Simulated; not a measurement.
# By hand: formation energy of W2C (P-3m1) from the elements

Consider the formation energy of W2C (P-3m1) from the elements. Reaction: C (graphite) + 2 W (bcc) → W2C (P-3m1). A negative value means that the right-hand side lies lower. The value is per atom of the solid.

W2C (P-3m1), 3 atoms in the cell; this is a cell whose start was taken from, or built on, an entry of a structure database, and that this text hasn't matched to a measured one; spin state with PBE: run without spin. Conventional cell: a = b = 3.037 Å, c = 4.651 Å, α = β = 90.00°, γ = 120.00°.

The program with PAW potentials; structures come from PBE+D3(BJ) relaxations, nuclei static, no net charge. The program runs with its PAW set soft_1. Space groups of crystals are read within 0.01 Å. The runs are scalar-relativistic, without spin-orbit coupling.

Total energies of the cells in eV, at zero smearing width. They compare only within one column; the weights balance every element.

| cell | atoms | weight | PBE+D3(BJ) |
|---|---|---|---|
| W2C (P-3m1) | 3 | +4 | -21024.23898 |
| C (graphite) | 4 | −1 | -1004.33948 |
| W (bcc) | 1 | −8 | -10386.61227 |

PBE+D3(BJ): 4 × (-21024.23898) − (-1004.33948) − 8 × (-10386.61227) = 0.282 eV; dividing by 12 atoms gives 0.02 eV/atom.

What follows from the PBE+D3(BJ) value: It is positive, so at this level W2C (P-3m1) lies slightly above graphite and bcc tungsten, by 0.282 eV for four formula units.
